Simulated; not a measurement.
Starting geometry of a relaxation of a model of amorphous Si28O28C14, as a relaxation without the moments of this run left it. It is a model cell: composition and starting density were chosen by hand, and all elements were melted together.

```
CO2Si2
1.0
   10.11350     0.00000     0.00000
    0.00000    10.11350     0.00000
    0.00000     0.00000    10.11350
Si O C
28 28 14
Cartesian
  9.09876   9.89483   1.77938
  3.91387   1.92975   6.21541
  2.08875   2.36644   0.68237
  5.07365   8.54230   5.33180
  8.08911   9.80109   5.80834
  7.04513   1.00034   7.44556
  0.86599   5.20229   3.66353
  3.24912   0.40093   3.82138
  6.91503   3.19586   1.27139
  3.43534   4.49297   7.94890
  2.61880   7.75979   9.89835
  9.92113   8.97306   9.82094
  9.37477   2.41594   6.52882
  3.76459   3.93270   0.03471
  8.63804   7.33548   7.55922
  5.92877   4.12854   4.10453
  0.60660   5.21600   6.58746
  1.49208   1.34421   8.53337
  6.09312   1.13935   4.71100
  0.36853   1.54115   3.77696
  5.55165   1.50475  10.05616
  3.51061   0.53377   0.74265
  9.00983   4.01229   2.78636
  3.23456   5.22475   1.92790
  3.61184   7.51740   7.55694
  5.60331   6.35981   3.35990
  7.20141   8.93172   3.03812
  6.09008   5.27883   7.55734
  5.71955   1.36018   6.43620
  8.37270   4.04030   1.24668
  5.09100   6.99539   4.79848
  6.30149   4.26120   8.83525
  4.39575   6.33310   2.25931
  8.75858   8.37722   6.29007
  9.40165   5.54783   3.28630
  6.32869   0.65040   8.84727
  8.87755   8.73658   2.97657
  4.48348   6.00899   7.88024
  8.06668   2.30225   7.54148
  9.65493   4.01523   6.25278
  3.50632  10.01013   2.27870
  4.87895   8.42625   6.98175
  7.24170   6.44359   7.52653
  0.48392   0.04619   8.90457
  1.88528   4.82568   7.53644
  0.98449   7.83207  10.07860
  1.82708   5.89423   2.52273
  8.73857   8.19562   8.94718
  9.91823   6.35235   7.41404
  0.06474   0.91798   2.26063
  3.16242   9.31945   9.93874
  6.65318   7.41521   2.68962
  0.63511   1.94532   7.25537
  1.69612   0.71334   4.28990
  1.22320   5.74677   5.16813
  3.70794   9.24599   4.76674
  0.72762   3.34411   3.25717
  4.39384   1.78713   4.25109
  7.32019   0.31506   1.93818
  6.74027   1.41529   1.33254
  6.56673   9.45205   4.72810
  7.59594   3.25680   3.75941
  3.27401   3.59487   2.87205
  7.70400   2.00659   4.39008
  5.50889   4.32562   6.03104
  5.65644   3.51431   9.92795
  4.36015   3.11167   3.57095
  4.34636   3.75675   6.49735
  8.98183   1.33861   4.97981
  1.97663   2.99611   2.46593
```

All values below come from PBE, scalar-relativistic without spin-orbit coupling (plane waves to 420 eV, PAW). Sampling: the zone centre alone; Fermi-Dirac width 0.01 eV; collinear spin, started from moments on atoms (at the end a net moment of 0.0 μB, with unpaired spins of both signs, a broken-symmetry state; no other order was tried). The cell may change its volume, not its shape.

Neighbours within Si-Si 2.60 Å, Si-O 2.04 Å, Si-C 2.19 Å, O-O 1.58 Å, O-C 1.70 Å, C-C 1.78 Å count as bonded. Two cations that share two anions don't count as bonded, nor two that share one unless they lie closer than Si-Si 2.38 Å, Si-C 2.00 Å, C-C 1.63 Å.

Question: What does the relaxation do?

Answer: The energy falls by 0 meV/atom in 7 steps, and the largest force component goes from 0.14 to 0.015 eV/Å. The calculation finished and met its thresholds. The volume changes by +0.1 %, to 1035.8 Å³ (the energy change holds a step of up to some meV/atom where a fresh plane-wave basis is taken at the new cell). Stress components of up to 1.4 GPa stay. Mean coordination at one set of cut-offs (metal atoms count anions alone where O, N, F or Cl are present): Si 3.89 to 3.89, O 2.07 to 2.07, C 3.36 to 3.36.

Question: How do the atoms move (Å, apart from the cell's own change and a common shift)?

Answer: 
```json
[
 {"atom": "Si18", "dx": "-0.03", "dy": "-0.02", "dz": "0.03"},
 {"atom": "O44", "dx": "-0.03", "dy": "-0.01", "dz": "0.02"},
 {"atom": "O48", "dx": "-0.01", "dy": "-0.02", "dz": "0.02"},
 {"atom": "Si12", "dx": "-0.01", "dy": "-0.02", "dz": "0.02"},
 {"atom": "O54", "dx": "0.02", "dy": "0.02", "dz": "-0.01"},
 {"atom": "Si3", "dx": "0.00", "dy": "0.00", "dz": "-0.02"},
 {"atom": "O41", "dx": "0.00", "dy": "0.02", "dz": "-0.01"},
 {"atom": "C70", "dx": "0.00", "dy": "0.01", "dz": "-0.01"},
 {"atom": "O32", "dx": "-0.02", "dy": "-0.01", "dz": "0.00"},
 {"atom": "Si10", "dx": "0.00", "dy": "0.02", "dz": "-0.01"},
 {"atom": "Si14", "dx": "-0.01", "dy": "0.01", "dz": "-0.01"},
 {"atom": "Si22", "dx": "0.00", "dy": "0.01", "dz": "-0.02"},
 {"atom": "O30", "dx": "-0.01", "dy": "0.01", "dz": "0.00"},
 {"atom": "C66", "dx": "-0.01", "dy": "-0.01", "dz": "0.01"},
 {"atom": "O34", "dx": "0.00", "dy": "0.00", "dz": "0.02"},
 {"atom": "O53", "dx": "0.00", "dy": "-0.01", "dz": "0.02"},
 {"atom": "O51", "dx": "0.01", "dy": "-0.01", "dz": "0.00"},
 {"atom": "O37", "dx": "0.00", "dy": "0.00", "dz": "0.02"},
 {"atom": "C57", "dx": "-0.01", "dy": "0.00", "dz": "-0.01"},
 {"atom": "C58", "dx": "0.01", "dy": "0.00", "dz": "-0.01"},
 {"atom": "Si1", "dx": "0.00", "dy": "-0.01", "dz": "0.01"},
 {"atom": "Si25", "dx": "-0.01", "dy": "0.01", "dz": "-0.01"},
 {"atom": "O36", "dx": "0.01", "dy": "0.00", "dz": "0.00"},
 {"atom": "Si8", "dx": "0.01", "dy": "0.00", "dz": "-0.01"},
 {"atom": "O38", "dx": "0.00", "dy": "0.01", "dz": "-0.01"},
 {"atom": "O56", "dx": "0.01", "dy": "0.00", "dz": "-0.01"},
 {"atom": "O50", "dx": "0.00", "dy": "-0.01", "dz": "0.00"},
 {"atom": "Si9", "dx": "0.00", "dy": "-0.01", "dz": "-0.01"},
 {"atom": "O39", "dx": "0.00", "dy": "0.01", "dz": "-0.01"},
 {"atom": "O40", "dx": "0.01", "dy": "0.00", "dz": "0.00"},
 {"atom": "O46", "dx": "0.00", "dy": "0.00", "dz": "0.01"},
 {"atom": "Si21", "dx": "0.01", "dy": "-0.01", "dz": "0.00"},
 {"atom": "O42", "dx": "-0.01", "dy": "0.01", "dz": "0.00"},
 {"atom": "O33", "dx": "0.00", "dy": "-0.01", "dz": "0.01"},
 {"atom": "Si15", "dx": "0.00", "dy": "-0.01", "dz": "0.01"},
 {"atom": "Si6", "dx": "0.00", "dy": "0.01", "dz": "0.00"},
 {"atom": "C68", "dx": "0.00", "dy": "0.01", "dz": "-0.01"},
 {"atom": "Si19", "dx": "0.01", "dy": "0.00", "dz": "0.00"},
 {"atom": "O45", "dx": "0.00", "dy": "0.01", "dz": "-0.01"},
 {"atom": "Si23", "dx": "-0.01", "dy": "0.00", "dz": "-0.01"},
 {"atom": "Si2", "dx": "0.00", "dy": "0.01", "dz": "0.00"},
 {"atom": "C69", "dx": "0.01", "dy": "0.00", "dz": "0.00"},
 {"atom": "O55", "dx": "0.00", "dy": "0.00", "dz": "-0.01"},
 {"atom": "Si24", "dx": "0.00", "dy": "0.00", "dz": "0.01"},
 {"atom": "C61", "dx": "0.00", "dy": "0.00", "dz": "0.01"},
 {"atom": "C64", "dx": "0.01", "dy": "0.00", "dz": "0.00"},
 {"atom": "O43", "dx": "0.00", "dy": "-0.01", "dz": "0.00"},
 {"atom": "C59", "dx": "0.00", "dy": "0.00", "dz": "0.01"},
 {"atom": "Si27", "dx": "0.00", "dy": "0.00", "dz": "0.01"},
 {"atom": "Si13", "dx": "0.01", "dy": "0.00", "dz": "0.00"},
 {"atom": "O47", "dx": "0.00", "dy": "0.00", "dz": "-0.01"},
 {"atom": "O31", "dx": "0.00", "dy": "0.00", "dz": "0.01"},
 {"atom": "Si7", "dx": "0.00", "dy": "0.00", "dz": "0.00"},
 {"atom": "C63", "dx": "0.00", "dy": "0.00", "dz": "0.01"},
 {"atom": "Si26", "dx": "0.00", "dy": "0.00", "dz": "0.01"},
 {"atom": "C60", "dx": "0.00", "dy": "0.00", "dz": "0.00"},
 {"atom": "Si17", "dx": "0.00", "dy": "0.00", "dz": "0.00"},
 {"atom": "Si20", "dx": "0.00", "dy": "0.00", "dz": "0.00"},
 {"atom": "C67", "dx": "0.00", "dy": "0.00", "dz": "0.00"},
 {"atom": "Si5", "dx": "0.00", "dy": "0.00", "dz": "0.00"},
 {"atom": "Si28", "dx": "0.00", "dy": "0.00", "dz": "0.00"},
 {"atom": "Si11", "dx": "0.00", "dy": "0.00", "dz": "0.00"},
 {"atom": "O52", "dx": "0.00", "dy": "0.00", "dz": "0.00"},
 {"atom": "C65", "dx": "0.00", "dy": "0.00", "dz": "0.00"},
 {"atom": "Si16", "dx": "0.00", "dy": "0.00", "dz": "0.00"},
 {"atom": "O29", "dx": "0.00", "dy": "0.00", "dz": "0.00"},
 {"atom": "O35", "dx": "0.00", "dy": "0.00", "dz": "0.00"},
 {"atom": "O49", "dx": "0.00", "dy": "0.00", "dz": "0.00"},
 {"atom": "C62", "dx": "0.00", "dy": "0.00", "dz": "0.00"},
 {"atom": "Si4", "dx": "0.00", "dy": "0.00", "dz": "0.00"}
]
```
